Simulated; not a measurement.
Consider the formation energy of AgI (zinc blende, F-43m) from the elements. Reaction: I (Cmce) + Ag (fcc) → AgI (zinc blende). A negative value means that the right-hand side lies lower. The value is per atom of the solid.

AgI (zinc blende, F-43m), 2 atoms in the cell, k-point mesh 10×10×10 on the run's own vectors.
```cif
data_Ag4I4
_chemical_formula_sum 'I4 Ag4'
_space_group_name_H-M_alt 'F-43m'
_space_group_IT_number 216
_space_group_name_Hall 'F -4 2 3'
_cell_length_a 6.49738
_cell_length_b 6.49738
_cell_length_c 6.49738
_cell_angle_alpha 90.000
_cell_angle_beta 90.000
_cell_angle_gamma 90.000
loop_
_atom_site_label
_atom_site_type_symbol
_atom_site_symmetry_multiplicity
_atom_site_Wyckoff_symbol
_atom_site_fract_x
_atom_site_fract_y
_atom_site_fract_z
_atom_site_occupancy
I1 I 4 c 0.25000 0.25000 0.25000 1
Ag1 Ag 4 a 0.00000 0.00000 0.00000 1
```
(The calculation used a cell of 2 atoms; values per cell refer to that cell.)

I (Cmce), 4 atoms in the cell, k-point mesh 10×10×4 on the run's own vectors. Conventional cell: a = 7.348 Å, b = 4.486 Å, c = 9.650 Å, α = β = γ = 90.00°.

Ag (fcc, Fm-3m), 1 atom in the cell, k-point mesh 26×26×26 on the run's own vectors. Conventional cell: a = 4.0728 Å, b = 4.0728 Å, c = 4.0728 Å, α = 90.00°, β = 90.00°, γ = 90.00°.

Computed with an electronic-structure code (plane waves, PAW), the program's default PAW set, cutoff 420 eV, 500 eV for r2SCAN. The structures are at rest with PBE+D3(BJ); other levels are single points on them. HSE06 runs on coarser k-point meshes, mended by the PBE difference between the two meshes. Some cells are metallic or hold partly filled levels, where a hybrid on a coarse mesh is less sure. Neutral cells; Fermi-Dirac smearing of at most 0.10 eV in the solids, energies taken to zero width. The lattices are those relaxed with PBE+D3(BJ), so at other levels the solids can be strained, which adds to the spread. A dispersion term (D3(BJ), or D4 for r2SCAN) was computed beside these levels and is taken off wherever the name lacks it. Nuclei at rest; no vibrational terms. The runs are scalar-relativistic, without spin-orbit coupling.

Task: Predict the value from r2SCAN.

Result: -0.31 eV/atom, for I (Cmce) + Ag (fcc) → AgI (zinc blende).

Task: What do the other levels give, and how wide is the spread?

Result: 
```json
[
 {"Level": "PBE+D3(BJ)", "value (eV/atom)": "-0.15", "less r2SCAN": "0.16"},
 {"Level": "r2SCAN+D4", "value (eV/atom)": "-0.28", "less r2SCAN": "0.03"},
 {"Level": "HSE06", "value (eV/atom)": "-0.44", "less r2SCAN": "-0.13"}
]
```

The levels span 0.29 eV/atom, from HSE06 (-0.44) to PBE+D3(BJ) (-0.15).

The program is a code for electronic structure.
